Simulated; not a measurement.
Consider LiTaO$_{3}$ (space group R3c, No. 161).

```yaml
crystal:
  lattice:
    - [2.56833, 1.48282, 4.60031]
    - [-2.56833, 1.48282, 4.60031]
    - [0.00000, -2.96565, 4.60031]
  atoms:
    - { symbol: Li, position: [0.70482, 0.70482, 0.70482] }
    - { symbol: Li, position: [0.20482, 0.20482, 0.20482] }
    - { symbol: Ta, position: [0.98786, 0.98786, 0.98786] }
    - { symbol: Ta, position: [0.48786, 0.48786, 0.48786] }
    - { symbol: O, position: [0.62250, 0.87186, 0.26267] }
    - { symbol: O, position: [0.87186, 0.26267, 0.62250] }
    - { symbol: O, position: [0.26267, 0.62250, 0.87186] }
    - { symbol: O, position: [0.76267, 0.37186, 0.12250] }
    - { symbol: O, position: [0.37186, 0.12250, 0.76267] }
    - { symbol: O, position: [0.12250, 0.76267, 0.37186] }
```

Cartesian axes are those of the cell as printed.

All numbers come from r2SCAN, without spin-orbit coupling.

Base values:

The shortest interatomic distance is 1.911 Å.

Modification: the symmetric strain tensor [0.0036 0.0039 -0.0080; 0.0039 -0.0148 -0.0020; -0.0080 -0.0020 -0.0049], atoms relaxed at fixed cell.

Q: How does this affect the shortest interatomic distance?

A: The shortest interatomic distance shrinks by 0.0174 Å, from 1.911 Å to 1.893 Å.

Q: Predict the new energy relative to the base.

A: The energy increases by 3.4 meV/atom.

Q: Predict the new stress.

A: The stress (xx, yy, zz, yz, xz, xy; compression positive) is (0.42, 4.05, 2.58, 0.55, 1.59, -0.79) GPa.

Q: Predict the new largest internal atomic displacement.

A: The largest internal atomic displacement is 0.031 Å.

Whether these cells are dynamically stable was not tested.
